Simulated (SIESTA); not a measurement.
# Input and output of a self-consistent single point for GaN (P6_3mc, 12 atoms in the cell) (SIESTA)

Computed with GGA PBE, numerical atomic orbitals DZP, PseudoDojo PBE standard norm-conserving potentials (rewritten from UPF to PSML) (SIESTA).

The input file:

```
# files in the folder: Ga.psml N.psml (PseudoDojo PBE standard)
SystemName  GaN
SystemLabel gan

NumberOfAtoms                12
NumberOfSpecies              2
%block ChemicalSpeciesLabel
  1 31 Ga
  2 7 N
%endblock ChemicalSpeciesLabel
LatticeConstant              1.0 Bohr
%block LatticeVectors
     5.904736515    0.000000000    0.000000000
    -2.952368257    5.113651806    0.000000000
     0.000000000    0.000000000   28.974297615
%endblock LatticeVectors
AtomicCoordinatesFormat      Fractional
%block AtomicCoordinatesAndAtomicSpecies
     0.000000000    0.000000000    0.000000000  1
     0.000000000    0.000000000    0.500000000  1
     0.666667000    0.333333000    0.833250000  1
     0.333333000    0.666667000    0.333250000  1
     0.666667000    0.333333000    0.166500000  1
     0.333333000    0.666667000    0.666500000  1
     0.000000000    0.000000000    0.874600000  2
     0.000000000    0.000000000    0.374600000  2
     0.666667000    0.333333000    0.707850000  2
     0.333333000    0.666667000    0.207850000  2
     0.666667000    0.333333000    0.041500000  2
     0.333333000    0.666667000    0.541500000  2
%endblock AtomicCoordinatesAndAtomicSpecies

XC.functional                GGA
XC.authors                   PBE
PAO.BasisSize                DZP
PAO.EnergyShift              0.005 Ry
MeshCutoff                   400 Ry
%block kgrid.MonkhorstPack
    5   0   0  0.0
    0   5   0  0.0
    0   0   1  0.0
%endblock kgrid.MonkhorstPack
OccupationFunction           MP
OccupationMPOrder            0
ElectronicTemperature        100.0 meV

MaxSCFIterations             150
SCF.Mixer.Method             Pulay
SCF.Mixer.Weight             0.2
SCF.Mixer.History            6
SCF.DM.Tolerance             1.0E-04
Diag.ParallelOverK           true
WriteForces                  true
Charge.Mulliken              end
```

Output, abridged:

```
reinit: Reading from file input.fdf

reinit: System Name: GaN
reinit: System Label: gan

coor:   Atomic-coordinates input format  =     Fractional

siesta: Atomic coordinates (Bohr) and species
siesta:      0.00000   0.00000   0.00000  1        1
siesta:      0.00000   0.00000  14.48715  1        2
siesta:      2.95237   1.70455  24.14283  1        3
siesta:     -0.00000   3.40910   9.65568  1        4
siesta:      2.95237   1.70455   4.82422  1        5
siesta:     -0.00000   3.40910  19.31137  1        6
siesta:      0.00000   0.00000  25.34092  2        7
siesta:      0.00000   0.00000  10.85377  2        8
siesta:      2.95237   1.70455  20.50946  2        9
siesta:     -0.00000   3.40910   6.02231  2       10
siesta:      2.95237   1.70455   1.20243  2       11
siesta:     -0.00000   3.40910  15.68958  2       12

siesta: System type = bulk

initatomlists: Number of atoms, orbitals, and projectors:     12   186   156

siesta: ******************** Simulation parameters ****************************
redata: Spin configuration                          = none
redata: Time-Reversal Symmetry                      = T
redata: Number of Atomic Species                    =        2
redata: Mesh Cutoff                                 =   400.0000 Ry
redata: Net charge of the system                    =     0.0000 |e|
redata: Min. number of SCF Iter                     =        0
redata: Max. number of SCF Iter                     =      150
redata: SCF convergence failure will abort job
redata: SCF mix quantity                            = Hamiltonian
redata: Mix DM or H after convergence               =   F
redata: Recompute H after scf cycle                 =   F
redata: Mix DM in first SCF step                    =   T
redata: No kicks to SCF
redata: DM Mixing Weight for Kicks                  =     0.5000
redata: Require Harris convergence for SCF          =   F
   [... lines left out ...]
diag: Used triangular part                          = Lower
diag: Absolute tolerance                            =  0.100E-15
diag: Orthogonalization factor                      =  0.100E-05
diag: Memory factor                                 =  1.0000

superc: Internal auxiliary supercell:     9 x     9 x     3  =     243
superc: Number of atoms, orbitals, and projectors:   2916  45198  37908

                        Single-point calculation

superc: Internal auxiliary supercell:     9 x     9 x     3  =     243
superc: Number of atoms, orbitals, and projectors:   2916  45198  37908

outcell: Unit cell vectors (Ang):
        3.124652    0.000000    0.000000
       -1.562326    2.706028    0.000000
        0.000000    0.000000   15.332538

outcell: Cell vector modules (Ang)   :    3.124652    3.124652   15.332538
outcell: Cell angles (23,13,12) (deg):     90.0000     90.0000    120.0000
outcell: Cell volume (Ang**3)        :    129.6427
new_DM -- step:     1
Initializing Density Matrix...

Attempting to read DM from file... Failed...
DM filled with atomic data:

InitMesh: MESH = 36 x 36 x 192 = 248832
InitMesh: Mesh cutoff (required, used) =   400.000   433.387 Ry

stepf: Methfessel-Paxton step function
       Using Hermite-Gauss polynomials of order  0
        iscf     Eharris(eV)        E_KS(eV)     FreeEng(eV)     dDmax    Ef(eV) dHmax(eV)
   scf:    1   -14089.102712   -14160.544783   -14160.544783  0.845521 -7.473067  8.915434
   scf:    2   -14186.244352   -14175.148729   -14175.148729  0.229916 -6.697570  3.978082
   scf:    3   -14180.308196   -14178.953396   -14178.953396  0.163082 -4.891925  0.676090
   scf:    4   -14179.014499   -14178.988072   -14178.988072  0.067195 -4.951858  0.090115
   scf:    5   -14178.989169   -14178.989229   -14178.989229  0.006579 -4.940852  0.019979
   scf:    6   -14178.989438   -14178.989338   -14178.989338  0.001984 -4.938977  0.015625
   scf:    7   -14178.989525   -14178.989458   -14178.989458  0.004630 -4.934131  0.002036
   scf:    8   -14178.989460   -14178.989459   -14178.989459  0.000649 -4.933439  0.000283
   scf:    9   -14178.989459   -14178.989459   -14178.989459  0.000072 -4.933474  0.000083
SCF Convergence by DM+H criterion
max |DM_out - DM_in|         :     0.0000720175
max |H_out - H_in|      (eV) :     0.0000825335
SCF cycle converged after 9 iterations

Using DM_out to compute the final energy and forces

siesta: E_KS(eV) =           -14178.9895

siesta: E_KS - E_eggbox =    -14178.9895

siesta: Atomic forces (eV/Ang):
     1   -0.000317    0.000183   -0.140555
     2    0.000317   -0.000183   -0.140555
     3    0.000305   -0.000176   -0.101346
     4   -0.000305    0.000176   -0.101346
     5   -0.000382    0.000220    0.046592
     6    0.000382   -0.000220    0.046592
     7   -0.000286    0.000165    0.095122
     8    0.000286   -0.000165    0.095122
     9   -0.000382    0.000220    0.100410
    10    0.000382   -0.000220    0.100410
    11    0.000304   -0.000176    0.009846
    12   -0.000304    0.000176    0.009846
   Tot   -0.000000   -0.000000    0.020140
   Max    0.140555
   Res    0.053451    sqrt( Sum f_i^2 / 3N )
   Max    0.140555    constrained

Stress tensor Voigt[x,y,z,yz,xz,xy] (kbar):     -213.80     -213.52     -199.50       -0.00       -0.00        0.25
(Free)E + p*V (eV/cell)   -14162.0826
Target enthalpy (eV/cell)   -14178.9895

siesta: Program's energy decomposition (eV):
siesta: Ebs     =     -1822.117820
siesta: Eions   =     16225.448691
siesta: Ena     =       940.069423
siesta: Ekin    =     11429.375981
siesta: Enl     =     -6398.256591
siesta: Eso     =         0.000000
siesta: Edftu   =         0.000000
siesta: DEna    =         0.780992
siesta: DUscf   =         6.005342
siesta: DUext   =         0.000000
siesta: Ex      =     -3713.043895
siesta: Ec      =      -218.472020
siesta: Exc     =     -3931.515915
siesta: Eharris =    -14178.989459
siesta: Etot    =    -14178.989459
siesta: FreeEng =    -14178.989459

siesta: Atomic forces (eV/Ang):
siesta:      1   -0.000317    0.000183   -0.140555
siesta:      2    0.000317   -0.000183   -0.140555
siesta:      3    0.000305   -0.000176   -0.101346
siesta:      4   -0.000305    0.000176   -0.101346
siesta:      5   -0.000382    0.000220    0.046592
siesta:      6    0.000382   -0.000220    0.046592
   [... lines left out ...]
siesta: Cell volume =        129.642677 Ang**3
siesta:         208.94122294        205.27791221  kBar
   [... lines left out ...]
               3Pdxy   3Pdyz   3Pdz2   3Pdxz   3Pdx2-y2
   7  5.829   1.859  -0.153   1.364   1.344   1.364  -0.006   0.006  -0.006
              0.011   0.012   0.011   0.012   0.011
   8  5.829   1.859  -0.153   1.364   1.344   1.364  -0.006   0.006  -0.006
              0.011   0.012   0.011   0.012   0.011
   9  5.811   1.869  -0.157   1.338   1.345   1.338   0.009   0.003   0.009
              0.011   0.011   0.011   0.011   0.011
  10  5.811   1.869  -0.157   1.338   1.345   1.338   0.009   0.003   0.009
              0.011   0.011   0.011   0.011   0.011
  11  5.837   1.866  -0.154   1.333   1.420   1.333   0.014  -0.045   0.014
              0.011   0.012   0.010   0.012   0.011
  12  5.837   1.866  -0.154   1.333   1.420   1.333   0.014  -0.045   0.014
              0.011   0.012   0.010   0.012   0.011

mulliken: Qtot =      108.000

Mulliken Atomic Populations:
Atom #   charge [q] valence [e]  Species
     1     0.816264   12.183736  Ga
     2     0.816264   12.183736  Ga
     3     0.863290   12.136710  Ga
     4     0.863290   12.136710  Ga
     5     0.797478   12.202522  Ga
     6     0.797478   12.202522  Ga
     7    -0.829108    5.829108  N
     8    -0.829108    5.829108  N
     9    -0.810826    5.810826  N
    10    -0.810826    5.810826  N
    11    -0.837097    5.837097  N
    12    -0.837097    5.837097  N
 Total    -0.000000
```

The run converged in 9 iterations.

The starting cell was generated: these elements placed on a structure prototype, without a prior relaxation; it need not be a known phase or ordering of this composition. Its lattice was rescaled by a random factor within 2.5 % of one. Values carry the incompleteness of an atom-centred basis. With a pressure of about 21 GPa the cell is away from its equilibrium volume at this level.

Cost on one core of a shared machine: roughly 3 min.
